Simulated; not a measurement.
A structure of Ir 3C slid on a slip plane off equilibrium:

```xyz
9
Lattice="2.7377 0.0000 0.0000 -1.3688 2.3709 0.0000 0.0000 0.6322 20.1178" Properties=species:S:1:pos:R:3 pbc="T T T"
Ir     0.0000     0.0000     0.0000
Ir     0.0000     1.5806     2.2353
Ir     0.0000     3.1612     4.4706
Ir     0.0000     0.0000     6.7059
Ir     0.0000     1.5806     8.9412
Ir     0.0000     3.1612    11.1766
Ir     0.0000     0.0000    13.4119
Ir     0.0000     1.5806    15.6472
Ir     0.0000     3.1612    17.8825
```

The numbers are results of PBE (plane waves to 420 eV, PAW), not measurements. No spin–orbit coupling. Its k-point mesh 27×27×5, Fermi–Dirac width 0.1 eV.

Problem. What forces act on the atoms (eV/Å, in the order given)?

Solution. 
```tsv
atom	Fx	Fy	Fz
Ir1	0.000	-0.180	0.891
Ir2	0.000	-0.156	0.022
Ir3	0.000	-0.052	-0.023
Ir4	0.000	0.011	-0.010
Ir5	0.000	0.000	0.000
Ir6	0.000	-0.011	0.010
Ir7	0.000	0.052	0.023
Ir8	0.000	0.156	-0.022
Ir9	0.000	0.180	-0.891
```
